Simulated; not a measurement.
Cell and atoms of liquid or glassy (it is in mid-quench) B$_{60}$O$_{90}$: The frame is taken from the quench, at a set temperature of 1595 K (mean kinetic temperature of the ramp that ends there 1678 K), run with the CHGNet potential and a short-range wall. O atoms were pushed apart under 1.9 Å during the dynamics, to hinder bonds among them. The volume is set by the preparation, not predicted. It is a model cell: composition and starting density were chosen by hand, and all elements were melted together. The stretch lasted under a few ps.

```yaml
crystal:
  lattice:
    - [12.52271, 0.00000, 0.00000]
    - [0.00000, 12.52271, 0.00000]
    - [0.00000, 0.00000, 12.52271]
  atoms:
    - { symbol: B, position: [0.38898, 0.55999, 0.89674] }
    - { symbol: B, position: [0.65068, 0.74980, 0.82998] }
    - { symbol: B, position: [0.18865, 0.34289, 0.07955] }
    - { symbol: B, position: [0.47992, 0.07182, 0.80167] }
    - { symbol: B, position: [0.30353, 0.49737, 0.06806] }
    - { symbol: B, position: [0.21430, 0.86355, 0.87072] }
    - { symbol: B, position: [0.90230, 0.24919, 0.62672] }
    - { symbol: B, position: [0.69973, 0.83278, 0.16998] }
    - { symbol: B, position: [0.12939, 0.82695, 0.70967] }
    - { symbol: B, position: [0.24250, 0.07819, 0.51507] }
    - { symbol: B, position: [0.56435, 0.40022, 0.02177] }
    - { symbol: B, position: [0.84203, 0.52763, 0.74482] }
    - { symbol: B, position: [0.67389, 0.23293, 0.32597] }
    - { symbol: B, position: [0.22021, 0.19032, 0.33171] }
    - { symbol: B, position: [0.62561, 0.65428, 0.46184] }
    - { symbol: B, position: [0.06317, 0.14474, 0.58311] }
    - { symbol: B, position: [0.70500, 0.01357, 0.74236] }
    - { symbol: B, position: [0.04454, 0.53999, 0.78314] }
    - { symbol: B, position: [0.08740, 0.98953, 0.79410] }
    - { symbol: B, position: [0.59818, 0.02289, 0.10811] }
    - { symbol: B, position: [0.95442, 0.44723, 0.01654] }
    - { symbol: B, position: [0.99783, 0.09135, 0.93812] }
    - { symbol: B, position: [0.02687, 0.28956, 0.34091] }
    - { symbol: B, position: [0.98287, 0.64091, 0.46625] }
    - { symbol: B, position: [0.05033, 0.44166, 0.47679] }
    - { symbol: B, position: [0.43009, 0.23566, 0.72867] }
    - { symbol: B, position: [0.67847, 0.82587, 0.36738] }
    - { symbol: B, position: [0.39124, 0.80946, 0.39416] }
    - { symbol: B, position: [0.96982, 0.74624, 0.63255] }
    - { symbol: B, position: [0.04129, 0.75584, 0.31972] }
    - { symbol: B, position: [0.90123, 0.09483, 0.50424] }
    - { symbol: B, position: [0.43978, 0.09364, 0.60773] }
    - { symbol: B, position: [0.92587, 0.93627, 0.07013] }
    - { symbol: B, position: [0.56710, 0.94808, 0.85935] }
    - { symbol: B, position: [0.49639, 0.65607, 0.32341] }
    - { symbol: B, position: [0.77040, 0.96674, 0.44370] }
    - { symbol: B, position: [0.53569, 0.19658, 0.08648] }
    - { symbol: B, position: [0.18412, 0.44380, 0.65155] }
    - { symbol: B, position: [0.68841, 0.53386, 0.08448] }
    - { symbol: B, position: [0.41567, 0.94733, 0.13147] }
    - { symbol: B, position: [0.32616, 0.21055, 0.15151] }
    - { symbol: B, position: [0.77360, 0.35216, 0.73198] }
    - { symbol: B, position: [0.03750, 0.28023, 0.00649] }
    - { symbol: B, position: [0.58230, 0.27325, 0.48922] }
    - { symbol: B, position: [0.78016, 0.81705, 0.98056] }
    - { symbol: B, position: [0.05223, 0.81392, 0.13704] }
    - { symbol: B, position: [0.84283, 0.46014, 0.15719] }
    - { symbol: B, position: [0.05226, 0.60798, 0.97840] }
    - { symbol: B, position: [0.19986, 0.84567, 0.35517] }
    - { symbol: B, position: [0.45711, 0.51095, 0.20510] }
    - { symbol: B, position: [0.16470, 0.77353, 0.00461] }
    - { symbol: B, position: [0.83291, 0.89627, 0.62737] }
    - { symbol: B, position: [0.57594, 0.54034, 0.92355] }
    - { symbol: B, position: [0.54321, 0.37018, 0.31763] }
    - { symbol: B, position: [0.37472, 0.99967, 0.47551] }
    - { symbol: B, position: [0.65324, 0.21381, 0.67635] }
    - { symbol: B, position: [0.29773, 0.93688, 0.22731] }
    - { symbol: B, position: [0.35149, 0.43663, 0.72477] }
    - { symbol: B, position: [0.68441, 0.62187, 0.67253] }
    - { symbol: B, position: [0.86217, 0.31486, 0.27922] }
    - { symbol: O, position: [0.67232, 0.79290, 0.26830] }
    - { symbol: O, position: [0.43041, 0.18877, 0.10893] }
    - { symbol: O, position: [0.46942, 0.99301, 0.88771] }
    - { symbol: O, position: [0.46696, 0.18281, 0.81280] }
    - { symbol: O, position: [0.26268, 0.81338, 0.96095] }
    - { symbol: O, position: [0.85008, 0.17907, 0.56991] }
    - { symbol: O, position: [0.25718, 0.26379, 0.07525] }
    - { symbol: O, position: [0.34240, 0.52232, 0.79434] }
    - { symbol: O, position: [0.13240, 0.48029, 0.73696] }
    - { symbol: O, position: [0.80182, 0.89500, 0.52645] }
    - { symbol: O, position: [0.86372, 0.33322, 0.68270] }
    - { symbol: O, position: [0.87762, 0.86960, 0.99353] }
    - { symbol: O, position: [0.97295, 0.55720, 0.03369] }
    - { symbol: O, position: [0.30570, 0.99865, 0.13783] }
    - { symbol: O, position: [0.10037, 0.83013, 0.38023] }
    - { symbol: O, position: [0.46873, 0.44118, 0.27759] }
    - { symbol: O, position: [0.16909, 0.96832, 0.87268] }
    - { symbol: O, position: [0.96649, 0.88722, 0.16209] }
    - { symbol: O, position: [0.68691, 0.28083, 0.75719] }
    - { symbol: O, position: [0.30059, 0.54139, 0.96919] }
    - { symbol: O, position: [0.20213, 0.44674, 0.08881] }
    - { symbol: O, position: [0.69638, 0.10733, 0.69141] }
    - { symbol: O, position: [0.59322, 0.25898, 0.60005] }
    - { symbol: O, position: [0.39622, 0.86446, 0.21710] }
    - { symbol: O, position: [0.91507, 0.82687, 0.68029] }
    - { symbol: O, position: [0.49746, 0.97768, 0.06165] }
    - { symbol: O, position: [0.99997, 0.37479, 0.40611] }
    - { symbol: O, position: [0.08474, 0.75299, 0.64438] }
    - { symbol: O, position: [0.46085, 0.03350, 0.70805] }
    - { symbol: O, position: [0.17476, 0.11548, 0.59664] }
    - { symbol: O, position: [0.62168, 0.45431, 0.10201] }
    - { symbol: O, position: [0.01483, 0.06481, 0.83319] }
    - { symbol: O, position: [0.91571, 0.68622, 0.54482] }
    - { symbol: O, position: [0.14444, 0.26680, 0.33513] }
    - { symbol: O, position: [0.07324, 0.59544, 0.87089] }
    - { symbol: O, position: [0.54718, 0.43614, 0.90043] }
    - { symbol: O, position: [0.09757, 0.93654, 0.69758] }
    - { symbol: O, position: [0.63951, 0.70500, 0.72572] }
    - { symbol: O, position: [0.41347, 0.34319, 0.74894] }
    - { symbol: O, position: [0.01989, 0.38173, 0.94750] }
    - { symbol: O, position: [0.24591, 0.11984, 0.41414] }
    - { symbol: O, position: [0.49413, 0.61326, 0.87696] }
    - { symbol: O, position: [0.39951, 0.49774, 0.11274] }
    - { symbol: O, position: [0.00457, 0.05656, 0.53331] }
    - { symbol: O, position: [0.04003, 0.55436, 0.49750] }
    - { symbol: O, position: [0.77715, 0.24831, 0.33197] }
    - { symbol: O, position: [0.81983, 0.06492, 0.43190] }
    - { symbol: O, position: [0.67749, 0.75333, 0.44381] }
    - { symbol: O, position: [0.56905, 0.83404, 0.86853] }
    - { symbol: O, position: [0.67903, 0.56872, 0.97889] }
    - { symbol: O, position: [0.83085, 0.41453, 0.26592] }
    - { symbol: O, position: [0.72709, 0.79480, 0.07194] }
    - { symbol: O, position: [0.29717, 0.18910, 0.25010] }
    - { symbol: O, position: [0.11371, 0.40496, 0.55776] }
    - { symbol: O, position: [0.79598, 0.96104, 0.71980] }
    - { symbol: O, position: [0.62709, 0.12002, 0.09066] }
    - { symbol: O, position: [0.64912, 0.01050, 0.83879] }
    - { symbol: O, position: [0.95276, 0.24554, 0.28075] }
    - { symbol: O, position: [0.59989, 0.30284, 0.27307] }
    - { symbol: O, position: [0.21013, 0.94153, 0.29390] }
    - { symbol: O, position: [0.27134, 0.97614, 0.51656] }
    - { symbol: O, position: [0.44664, 0.06997, 0.51171] }
    - { symbol: O, position: [0.43391, 0.90767, 0.43340] }
    - { symbol: O, position: [0.95044, 0.51047, 0.74020] }
    - { symbol: O, position: [0.77456, 0.54901, 0.15529] }
    - { symbol: O, position: [0.61665, 0.19470, 0.41464] }
    - { symbol: O, position: [0.78068, 0.60338, 0.69203] }
    - { symbol: O, position: [0.56031, 0.29261, 0.04201] }
    - { symbol: O, position: [0.01554, 0.23733, 0.61662] }
    - { symbol: O, position: [0.11559, 0.84764, 0.06244] }
    - { symbol: O, position: [0.08063, 0.28013, 0.10265] }
    - { symbol: O, position: [0.47738, 0.62649, 0.22178] }
    - { symbol: O, position: [0.87430, 0.39721, 0.07744] }
    - { symbol: O, position: [0.53498, 0.36089, 0.43393] }
    - { symbol: O, position: [0.39206, 0.19501, 0.62695] }
    - { symbol: O, position: [0.21184, 0.80832, 0.77010] }
    - { symbol: O, position: [0.64198, 0.60879, 0.56367] }
    - { symbol: O, position: [0.11975, 0.67055, 0.03001] }
    - { symbol: O, position: [0.76771, 0.45228, 0.77997] }
    - { symbol: O, position: [0.66241, 0.94045, 0.15449] }
    - { symbol: O, position: [0.69300, 0.93772, 0.37373] }
    - { symbol: O, position: [0.99054, 0.19588, 0.94913] }
    - { symbol: O, position: [0.43733, 0.71429, 0.40151] }
    - { symbol: O, position: [0.29468, 0.43104, 0.63057] }
    - { symbol: O, position: [0.28498, 0.80341, 0.38834] }
    - { symbol: O, position: [0.98992, 0.66847, 0.36840] }
    - { symbol: O, position: [0.97124, 0.02176, 0.02096] }
    - { symbol: O, position: [0.58540, 0.59778, 0.36721] }
    - { symbol: O, position: [0.06223, 0.73965, 0.21191] }
    - { symbol: O, position: [0.74773, 0.77893, 0.87551] }
```

Computed with PBE, scalar-relativistic without spin-orbit coupling (plane waves to 420 eV, PAW). Sampling: the zone centre alone; Fermi-Dirac width 0.1 eV; no spin polarisation.

What static pressure (without the ions' kinetic part) does the frame have on this sampling and cutoff?

-0.29 GPa

What forces act on the atoms?


```csv
atom,Fx,Fy,Fz
B1,-1.47,-0.69,-4.17
B2,-0.86,4.95,-0.72
B3,-2.61,-2.57,2.29
B4,-2.47,1.02,3.96
B5,-1.31,-0.18,-1.93
B6,1.27,1.65,-1.46
B7,3.36,0.05,-0.16
B8,-2.82,3.49,-1.12
B9,-1.41,2.53,-2.78
B10,-5.91,2.11,0.77
B11,1.35,-3.11,-1.94
B12,-1.50,-0.32,-1.15
B13,-2.53,2.20,2.68
B14,1.08,0.17,0.55
B15,1.57,-1.13,0.39
B16,1.75,-1.42,0.16
B17,1.48,2.23,0.74
B18,2.59,-2.89,-0.92
B19,1.08,0.31,1.08
B20,-0.53,-7.44,0.39
B21,1.66,-0.68,-1.52
B22,-0.97,-1.82,0.58
B23,4.81,1.31,1.29
B24,-0.83,-1.83,4.68
B25,1.90,2.02,3.47
B26,-2.88,3.40,-1.89
B27,0.03,1.61,0.30
B28,-0.05,2.94,1.52
B29,0.20,0.77,-3.36
B30,0.70,-1.76,0.88
B31,-1.66,0.87,1.52
B32,-1.23,3.55,8.58
B33,1.86,-1.26,-1.99
B34,-2.65,-5.55,2.41
B35,1.79,-1.69,2.62
B36,0.33,0.55,0.63
B37,0.31,0.89,-0.94
B38,-1.62,-0.66,-4.19
B39,2.31,1.22,-1.83
B40,-0.69,-0.01,-0.56
B41,0.94,0.72,-3.21
B42,-3.44,0.10,3.38
B43,-2.96,-0.27,-2.83
B44,-0.56,-0.05,-2.53
B45,0.80,-0.34,-1.34
B46,-4.00,2.65,3.39
B47,-3.85,0.88,4.22
B48,0.37,-0.78,-1.82
B49,-0.17,4.69,-1.49
B50,-0.84,5.05,-1.35
B51,2.16,-1.57,1.22
B52,1.30,-0.54,5.02
B53,-0.20,1.74,-1.41
B54,-4.03,2.73,6.02
B55,1.60,-6.91,-1.07
B56,2.13,-2.10,1.93
B57,-0.45,-0.66,-0.40
B58,1.58,-1.24,1.17
B59,-4.32,3.66,-4.75
B60,-2.33,-4.26,2.82
O61,0.82,-2.36,-4.40
O62,-1.23,-0.97,1.71
O63,1.28,2.22,-3.18
O64,1.49,-1.98,1.47
O65,-2.53,-1.00,-1.76
O66,-0.71,-1.99,-2.16
O67,3.54,-1.39,0.65
O68,1.84,-0.25,0.78
O69,-0.33,1.16,0.99
O70,0.15,1.01,-0.55
O71,1.62,-1.30,-1.63
O72,-1.82,-0.35,-0.73
O73,-0.67,-2.00,-0.36
O74,2.69,-0.53,-0.50
O75,-4.54,-2.76,0.38
O76,1.01,-2.85,1.70
O77,0.16,-2.31,0.08
O78,-0.59,0.24,-0.81
O79,2.05,1.61,-1.00
O80,2.33,1.34,-1.15
O81,1.16,1.39,0.77
O82,-2.69,2.69,-2.37
O83,-0.49,0.25,-2.38
O84,-1.03,2.94,-1.19
O85,-2.20,0.60,-1.61
O86,-0.49,0.15,4.71
O87,-0.18,0.05,-0.55
O88,-2.23,-1.84,-0.12
O89,0.01,-1.46,-6.81
O90,-1.49,1.56,-0.93
O91,-3.03,-1.89,0.90
O92,0.85,-2.05,-1.91
O93,2.58,1.67,1.67
O94,-3.12,-0.18,-0.01
O95,-1.06,0.60,0.00
O96,1.12,-0.35,5.70
O97,-1.34,-0.13,1.41
O98,-1.85,0.76,3.50
O99,-0.57,1.37,0.04
O100,-1.32,0.69,2.67
O101,0.28,1.57,-1.12
O102,-0.20,-1.97,3.50
O103,0.53,-1.01,0.92
O104,-2.12,2.52,-1.06
O105,-0.56,-2.00,-1.11
O106,1.98,0.47,-1.99
O107,1.92,-1.70,0.87
O108,-1.20,-1.08,2.15
O109,1.10,-1.01,-1.69
O110,-2.25,1.17,-1.16
O111,1.85,1.29,-2.90
O112,-0.34,-2.11,1.02
O113,-0.23,-0.17,1.39
O114,2.12,-0.27,0.87
O115,0.37,-2.83,-2.49
O116,-1.84,4.26,0.22
O117,1.82,0.69,-1.12
O118,-1.13,1.01,-1.36
O119,4.34,-3.81,-5.23
O120,1.85,-0.82,-1.52
O121,3.27,-0.46,0.39
O122,0.87,-1.25,-5.05
O123,-1.02,0.19,-0.72
O124,-1.82,1.79,0.54
O125,0.01,-0.21,-1.83
O126,1.17,-0.94,1.37
O127,7.14,-2.08,1.43
O128,0.37,1.62,-0.95
O129,0.33,-0.76,0.88
O130,0.97,1.32,-1.67
O131,1.88,2.02,-0.52
O132,-1.40,-1.59,-0.99
O133,1.54,0.42,-1.28
O134,0.66,-0.20,1.21
O135,1.68,-0.90,2.10
O136,2.00,-0.92,3.88
O137,-0.31,-0.24,-0.24
O138,1.98,2.31,-0.35
O139,0.53,-1.09,0.51
O140,-0.26,2.03,-0.23
O141,0.64,-0.73,1.34
O142,0.93,3.16,1.73
O143,2.84,-1.66,-2.13
O144,-2.58,0.57,0.96
O145,0.42,-3.10,1.14
O146,0.25,3.65,-5.05
O147,0.25,1.40,0.42
O148,-0.48,2.46,2.44
O149,0.45,-0.87,1.48
O150,1.07,-0.86,2.13
```
(forces in eV/Å)
